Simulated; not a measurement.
Adsorption energy and surface dipole of N on the 1x1 (111) surface of fcc Al, one in a 2x1 cell, started at the site 'hollow Al-Al-Al over Al at depth 2.3 Å', worked from the runs' numbers; total energies count from the potentials' own zero.

All values below come from PBE (plane waves to 420 eV, PAW).

Model: 9-atom slab, 7.0 Å thick at the start under the adsorbate (thin: gaps and levels are the slab's own), 6x12x1 mesh, Fermi-Dirac 0.1 eV, dipole correction, 4 atoms held, the rest relaxed; start symmetry kept, larger cells not searched; spin-polarised, no spin-orbit, no U, no dispersion correction. The starting moment vanished. At the end it is bonded to 3 Al. In PBE it is, or lies within 0.03 eV of, the lowest of the starts that converged.

```csv
quantity,value
slab with the adsorbate,-4683.648 eV
"clean slab, same cell and mesh",-4298.510 eV
"reference, ½ N2(g)",-384.013 eV
area of the cell,14.15 Å²
change of the step from the bottom to the top vacuum level,0.090 eV
```

What is the adsorption energy against this reference?

E(slab + adsorbate) − E(slab) − E(reference) = -1.13 eV, so in this state the adsorbate is more stable than in the reference, at a coverage of 7.07 a nm².
